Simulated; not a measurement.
AlP under load (space group R3m), PBEsol with spin-orbit coupling, rigid bands. Condition of this run: uniaxial stress along [111] of 1 GPa (compression positive) (the target of the relaxation). Band gap 1.39 eV, N_c = 1.67e19 cm⁻³ and N_v = 2.54e19 cm⁻³ at 300 K, direction-averaged conductivity masses of 0.332 mₑ (electrons) and 0.595 mₑ (holes). Take k_BT = 0.02585 eV.

Problem. A film of it is 5 nm thick. Estimate the confinement energies in an infinite well.

Solution. ħ²π²/(2m t²) = 0.376 eV·nm²/(m/mₑ × t²) gives 45.3 meV for electrons and 25.3 meV for holes, so the gap would widen to about 1.46 eV. Finite barriers and nonparabolic bands lower this, and with several valleys or bands the heaviest mass along the normal sets the lowest level, not this average.

Problem. What thermal injection velocity √(2k_BT/πm) limits a ballistic channel?

Solution. 9.34e6 cm/s for electrons and 6.97e6 cm/s for holes, a ratio of √(m_h/m_e) = 1.34, for dilute carriers and direction-averaged masses. Under this load holes are much lighter along [111] than across it, so their velocity, and the ratio, depend on the channel's direction.

Problem. What built-in voltage has an abrupt junction with N_A = 1e16 and N_D = 1e18 cm⁻³, all dopants ionised?

Solution. V_bi = E_g/e − (k_BT/e) ln(N_c N_v/(N_A N_D)) = 1.39 − 0.02585 × 10.66 = 1.11 V, for the computed gap.

Rigid bands with the computed gap; masses take one relaxation time for all states.
